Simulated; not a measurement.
# FeGe in the rock salt structure (space group Fm-3m, No. 225; ferromagnetic; a hypothetical phase, not in the database extracts checked)

Space group Fm-3m (No. 225); a = b = c = 4.7963 Å, α = β = γ = 90.00°

| atom | site | symmetry | x | y | z |
|---|---|---|---|---|---|
| Ge | 4a | m-3m | 0.0000 | 0.0000 | 0.0000 |
| Fe | 4b | m-3m | 0.5000 | 0.5000 | 0.5000 |
(The calculation used a cell of 2 atoms; values per cell refer to that cell.)

Method: PBEsol, no SOC, earlier PAW set. Γ-centred 17×17×17 mesh, Fermi–Dirac width 0.05 eV.

* **Volume per atom**: 13.79 Å³
* **Density**: 7.73 g/cm³
* **Band gap**: zero
* **Magnetic state**: ferromagnetic
* **Total energy**: -4350.834 eV/atom (σ→0; compares only within this code and set-up)

Other magnetic orders, which the real material may have, were not ruled out. Stability against distortions was not tested.
